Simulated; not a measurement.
Consider this model of molten Ga₂₄O₃₅. The frame is taken from the liquid, at a set temperature of 2400 K (mean kinetic temperature of the stretch 2693 K), run with the CHGNet potential and a short-range wall. O atoms were pushed apart under 1.9 Å during the dynamics, to hinder bonds among them. The volume is set by the preparation, not predicted. It is a model cell: composition and starting density were chosen by hand, and all elements were melted together. Formal charges leave 2 electrons over. The stretch lasted under a few ps.

```xyz
59
Lattice="9.2165 0.0000 0.0000 0.0000 9.2165 0.0000 0.0000 0.0000 9.2165" Properties=species:S:1:pos:R:3 pbc="T T T"
Ga     7.7277     1.6313     3.3831
Ga     4.2492     6.2493     0.1599
Ga     2.0546     4.1053     0.3889
Ga     1.8921     7.6644     1.3895
Ga     0.1831     8.6727     4.5690
Ga     3.3172     1.6081     1.3883
Ga     6.9757     4.6337     4.3885
Ga     3.1751     8.8337     3.8925
Ga     2.9448     3.0511     3.8697
Ga     8.7851     3.6187     7.4660
Ga     1.2977     7.8389     7.1715
Ga     0.2359     5.4028     2.8808
Ga     8.9428     8.0338     1.1245
Ga     3.0896     4.8362     6.6871
Ga     4.2824     0.3486     8.4874
Ga     7.6441     1.1728     0.3040
Ga     7.4359     4.1221     0.6286
Ga     0.1707     3.0791     5.3879
Ga     6.9423     7.8279     2.7601
Ga     2.4330     1.4197     7.0103
Ga     5.7193     1.4245     5.3219
Ga     5.0543     6.9527     6.3614
Ga     4.2830     6.0288     3.5980
Ga     5.6455     3.2698     8.2140
O      2.6399     6.6471     6.7080
O      4.8795     4.2224     7.0325
O      2.0330     7.3207     3.5308
O      4.6204     4.2888     3.7902
O      6.6518     2.7045     4.4418
O      1.6617     0.2432     5.0295
O      6.3219     6.2561     4.9883
O      9.0714     7.4572     3.0919
O      2.6332     0.0387     2.0548
O      0.7160     7.0621     9.0315
O      5.2056     6.9308     2.5020
O      0.1850     1.6812     4.0659
O      7.7242     4.6196     2.6525
O      2.6244     9.1451     7.9477
O      5.0410     0.8923     6.9223
O      1.6493     4.7825     8.0374
O      7.0672     2.3569     1.4561
O      1.3178     4.0217     4.5263
O      3.1226     3.0823     5.9632
O      2.5538     2.2940     8.7337
O      4.0255     1.4726     3.6881
O      4.6003     1.6845     0.2918
O      9.0586     4.4219     9.1558
O      0.5406     2.0917     6.7700
O      0.1343     0.6144     0.8253
O      4.8088     7.7739     8.3003
O      2.3203     3.0510     1.9882
O      7.4378     2.6559     8.0293
O      7.0925     7.9901     0.9242
O      2.8980     5.9303     1.6033
O      8.1441     4.5068     5.9431
O      5.7559     4.5221     0.2637
O      6.7811     0.1993     3.7120
O      4.7077     8.1917     4.9831
O      0.0667     7.4958     6.0988
```

The numbers are results of PBE, scalar-relativistic without spin-orbit coupling (plane waves to 420 eV, PAW), not measurements. Sampling: the zone centre alone; Fermi-Dirac width 0.1 eV; no spin polarisation.

### Question
What static pressure (without the ions' kinetic part) does the frame have on this sampling and cutoff?

### Answer
4.10 GPa

### Question
List the forces that the calculation returns.

### Answer

```json
[
 {"atom": "Ga1", "Fx": "0.85", "Fy": "2.60", "Fz": "-2.90"},
 {"atom": "Ga2", "Fx": "1.59", "Fy": "0.02", "Fz": "1.21"},
 {"atom": "Ga3", "Fx": "-0.32", "Fy": "-2.22", "Fz": "0.54"},
 {"atom": "Ga4", "Fx": "3.72", "Fy": "-1.64", "Fz": "1.77"},
 {"atom": "Ga5", "Fx": "0.00", "Fy": "-1.35", "Fz": "1.10"},
 {"atom": "Ga6", "Fx": "-3.73", "Fy": "1.02", "Fz": "2.12"},
 {"atom": "Ga7", "Fx": "-2.01", "Fy": "-0.27", "Fz": "1.22"},
 {"atom": "Ga8", "Fx": "-0.06", "Fy": "0.74", "Fz": "1.92"},
 {"atom": "Ga9", "Fx": "0.96", "Fy": "1.02", "Fz": "1.37"},
 {"atom": "Ga10", "Fx": "2.88", "Fy": "2.47", "Fz": "2.69"},
 {"atom": "Ga11", "Fx": "3.11", "Fy": "-0.23", "Fz": "2.76"},
 {"atom": "Ga12", "Fx": "1.27", "Fy": "-0.43", "Fz": "1.28"},
 {"atom": "Ga13", "Fx": "-2.90", "Fy": "0.81", "Fz": "-2.16"},
 {"atom": "Ga14", "Fx": "-1.70", "Fy": "-1.44", "Fz": "1.02"},
 {"atom": "Ga15", "Fx": "1.47", "Fy": "-3.03", "Fz": "-1.65"},
 {"atom": "Ga16", "Fx": "1.35", "Fy": "-0.91", "Fz": "-0.82"},
 {"atom": "Ga17", "Fx": "1.19", "Fy": "-0.13", "Fz": "3.73"},
 {"atom": "Ga18", "Fx": "-0.41", "Fy": "-1.44", "Fz": "-4.24"},
 {"atom": "Ga19", "Fx": "-3.22", "Fy": "-1.17", "Fz": "1.11"},
 {"atom": "Ga20", "Fx": "-1.84", "Fy": "4.67", "Fz": "-1.84"},
 {"atom": "Ga21", "Fx": "-2.84", "Fy": "-1.39", "Fz": "-1.03"},
 {"atom": "Ga22", "Fx": "-0.38", "Fy": "1.24", "Fz": "-0.89"},
 {"atom": "Ga23", "Fx": "-1.51", "Fy": "-0.51", "Fz": "1.21"},
 {"atom": "Ga24", "Fx": "-1.16", "Fy": "-2.93", "Fz": "0.06"},
 {"atom": "O25", "Fx": "3.19", "Fy": "-1.04", "Fz": "-1.02"},
 {"atom": "O26", "Fx": "-0.95", "Fy": "3.11", "Fz": "-1.82"},
 {"atom": "O27", "Fx": "2.11", "Fy": "-1.10", "Fz": "-0.80"},
 {"atom": "O28", "Fx": "-1.56", "Fy": "-0.08", "Fz": "0.30"},
 {"atom": "O29", "Fx": "0.24", "Fy": "0.52", "Fz": "0.91"},
 {"atom": "O30", "Fx": "4.40", "Fy": "0.54", "Fz": "1.87"},
 {"atom": "O31", "Fx": "-0.58", "Fy": "-0.10", "Fz": "0.30"},
 {"atom": "O32", "Fx": "-3.64", "Fy": "0.09", "Fz": "-1.39"},
 {"atom": "O33", "Fx": "0.35", "Fy": "-0.72", "Fz": "-1.47"},
 {"atom": "O34", "Fx": "1.06", "Fy": "1.46", "Fz": "1.66"},
 {"atom": "O35", "Fx": "2.58", "Fy": "2.28", "Fz": "-3.04"},
 {"atom": "O36", "Fx": "-2.15", "Fy": "-0.28", "Fz": "-1.03"},
 {"atom": "O37", "Fx": "0.95", "Fy": "1.01", "Fz": "0.30"},
 {"atom": "O38", "Fx": "-2.63", "Fy": "-2.45", "Fz": "-0.48"},
 {"atom": "O39", "Fx": "1.29", "Fy": "1.63", "Fz": "-1.27"},
 {"atom": "O40", "Fx": "2.16", "Fy": "0.41", "Fz": "-2.47"},
 {"atom": "O41", "Fx": "0.21", "Fy": "0.24", "Fz": "2.01"},
 {"atom": "O42", "Fx": "2.12", "Fy": "3.13", "Fz": "-3.26"},
 {"atom": "O43", "Fx": "-0.96", "Fy": "-1.90", "Fz": "-1.14"},
 {"atom": "O44", "Fx": "-1.07", "Fy": "1.27", "Fz": "0.65"},
 {"atom": "O45", "Fx": "-0.15", "Fy": "-0.37", "Fz": "0.27"},
 {"atom": "O46", "Fx": "6.31", "Fy": "1.28", "Fz": "-0.25"},
 {"atom": "O47", "Fx": "-1.34", "Fy": "-0.37", "Fz": "1.47"},
 {"atom": "O48", "Fx": "-0.04", "Fy": "-0.71", "Fz": "2.34"},
 {"atom": "O49", "Fx": "-1.23", "Fy": "-0.32", "Fz": "-0.27"},
 {"atom": "O50", "Fx": "0.73", "Fy": "-2.55", "Fz": "0.23"},
 {"atom": "O51", "Fx": "0.20", "Fy": "0.91", "Fz": "0.50"},
 {"atom": "O52", "Fx": "-3.42", "Fy": "-2.79", "Fz": "1.55"},
 {"atom": "O53", "Fx": "1.02", "Fy": "1.00", "Fz": "-0.26"},
 {"atom": "O54", "Fx": "0.48", "Fy": "-0.05", "Fz": "-2.79"},
 {"atom": "O55", "Fx": "0.87", "Fy": "-1.12", "Fz": "-0.28"},
 {"atom": "O56", "Fx": "-1.61", "Fy": "2.36", "Fz": "1.16"},
 {"atom": "O57", "Fx": "-0.38", "Fy": "-1.67", "Fz": "0.89"},
 {"atom": "O58", "Fx": "-1.26", "Fy": "0.09", "Fz": "-0.08"},
 {"atom": "O59", "Fx": "-3.60", "Fy": "0.79", "Fz": "-2.87"}
]
```
(forces in eV/Å)
